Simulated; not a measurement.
## A computed series for Pt: response to strain

The reference is Pt in the fcc (Cu type) structure (space group Fm-3m, No. 225; a = 3.9721 Å; relaxed with 0.1 eV smearing). Axes: x, y, z lie along the cube axes.

Strains are applied to the cell and any free atomic positions relax; under biaxial strain the out-of-plane vector relaxes too; under stress the whole cell relaxes.

Calculations: PBE (plane waves to 420 eV, PAW, without spin-orbit coupling).

Candidates:
(a) isotropic strain +2.20 %
(b) biaxial strain −4.02 %, plane normal [001], relaxed out of plane
(c) uniaxial stress, 3 GPa tension along x

Notes on the quantities. energy relative to the base: free energy F.

Task: Order them by energy relative to the base, lowest first.

Result: (c) uniaxial stress, 3 GPa tension along x (+3.2 meV/atom), (b) biaxial strain −4.02 %, plane normal [001], relaxed out of plane (+45 meV/atom), (a) isotropic strain +2.20 % (+48 meV/atom)

Beyond what the load breaks, stability against distortions was not tested. All final runs are without spin polarisation. Pt lies near a magnetic instability that expansion can trigger; it was not tested.

The program is a quantum-chemistry and plane-wave code.
